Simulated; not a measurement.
By hand: energy of one form of SiS2 over another

Subject: the energy of one form of SiS2 over another. The value is E(A) − E(B), in meV per atom.

A: SiS2 (P3₂21), 9 atoms in the cell; this is a structure built by hand that this text hasn't matched to a measured one.
```xyz
9
Lattice="5.6576 0.0000 0.0000 -2.8288 4.8996 0.0000 0.0000 0.0000 6.7598" Properties=species:S:1:pos:R:3 pbc="T T T"
Si    -1.2776     2.2129     2.2533
Si     1.5512     2.6867     0.0000
Si     2.5553     0.0000     4.5066
S     -1.6797     3.3457     4.0308
S      0.7712     1.7721     1.7775
S      0.9085     4.6815     6.2840
S      3.7373     0.2182     2.7291
S      1.1491     1.5539     4.9824
S      3.6000     3.1275     0.4758
```

B: SiS2 (Ibam), 6 atoms in the cell.
```yaml
crystal:
  lattice:
    - [0.00000, 0.00000, 5.52668]
    - [5.42170, 0.00000, 0.00000]
    - [-2.71085, 4.76771, -2.76334]
  atoms:
    - { symbol: Si, position: [0.75000, 0.00000, 0.00000] }
    - { symbol: Si, position: [0.25000, 0.00000, 0.00000] }
    - { symbol: S, position: [0.11932, 0.33618, 0.23864] }
    - { symbol: S, position: [0.88068, 0.66382, 0.76136] }
    - { symbol: S, position: [0.38068, 0.09754, 0.76136] }
    - { symbol: S, position: [0.61932, 0.90246, 0.23864] }
```

The program with PAW potentials; structures come from PBE+D3(BJ) relaxations, nuclei static, no net charge. The program runs with its PAW set soft_1. Other levels take these structures, unless marked own geometry. The lattices are those relaxed with PBE+D3(BJ), so at other levels the solids can be strained, which adds to the spread. Space groups of crystals are read within 0.01 Å. No phonons were computed, so the higher form may be unstable once its symmetry is let go.

Total energies of the cells in eV, at zero smearing width. They compare only within one column; the weights balance every element.

```csv
cell,atoms,weight,r2SCAN+D4,r2SCAN+D4 (own geometry)
A: SiS2 (P3₂21),9,+1,-7358.71192,-7358.73981
B: SiS2 (Ibam),6,−3/2,-4906.50865,-4906.52419
```

r2SCAN+D4: (-7358.71192) − 3/2 × (-4906.50865) = 1.051 eV; dividing by 9 atoms gives 117 meV/atom.

r2SCAN+D4 (own geometry): (-7358.73981) − 3/2 × (-4906.52419) = 1.046 eV; dividing by 9 atoms gives 116 meV/atom.

What follows from the r2SCAN+D4 value: Against the thermal energy at 300 K, k_BT = 25.9 meV, the difference of 116.8 meV per atom is 4.5 k_BT. To turn the order at 1000 K, where k_BT = 86.2 meV, the higher one would need 1.4 k_B per atom more entropy.
